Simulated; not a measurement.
```xyz
40
Lattice="3.8325 0.0000 0.0000 0.0000 3.8325 0.0000 0.0000 0.0000 55.3024" Properties=species:S:1:pos:R:3 pbc="T T T"
Ba     0.0000     0.0000     0.0684
O      1.9163     1.9163     0.1425
Ba     1.9163     1.9163     2.8893
O      0.0000     0.0000     2.8402
Ba     0.0000     0.0000     5.7584
O      1.9163     1.9163     5.7801
Ba     1.9163     1.9163     8.6101
O      0.0000     0.0000     8.6101
Ba     0.0000     0.0000    11.4619
O      1.9163     1.9163    11.4402
Ba     1.9163     1.9163    14.3310
O      0.0000     0.0000    14.3800
Ba     0.0000     0.0000    17.1518
O      1.9163     1.9163    17.0777
K      1.9163     1.9163    19.9873
F      0.0000     0.0000    19.9946
K      0.0000     0.0000    22.7134
F      1.9163     1.9163    22.7132
K      1.9163     1.9163    25.4223
F      0.0000     0.0000    25.4221
K      0.0000     0.0000    28.1323
F      1.9163     1.9163    28.1323
K      1.9163     1.9163    30.8421
F      0.0000     0.0000    30.8421
K      0.0000     0.0000    33.5517
F      1.9163     1.9163    33.5517
K      1.9163     1.9163    36.2613
F      0.0000     0.0000    36.2613
K      0.0000     0.0000    38.9709
F      1.9163     1.9163    38.9709
K      1.9163     1.9163    41.6805
F      0.0000     0.0000    41.6805
K      0.0000     0.0000    44.3903
F      1.9163     1.9163    44.3903
K      1.9163     1.9163    47.1003
F      0.0000     0.0000    47.1005
K      0.0000     0.0000    49.8092
F      1.9163     1.9163    49.8094
K      1.9163     1.9163    52.5353
F      0.0000     0.0000    52.5280
```

Calculation: PBE (plane waves to 420 eV, PAW). Scalar-relativistic, without spin–orbit coupling; PBE gaps are too small against experiment. Its k-point mesh 6×6×1, Fermi–Dirac width 0.01 eV.

Question: This cell holds two materials in layers. Name them, and give its gap.

Answer: A (001) superlattice of 7 layers of BaO and 13 of KF (both in the rock salt type), in-plane lattice that of KF; the cell holds Ba7O7K13F13.
The strain of bulk BaO held on this lattice, in plane and along the normal is -2.76 %, then +2.41 % and the PBE gap of the superlattice over the mesh and listed points off it is 2.04 eV. The band offsets is not given, since the middle of a layer isn't like its bulk (the averaged potential bends, or planes rumple or pair).
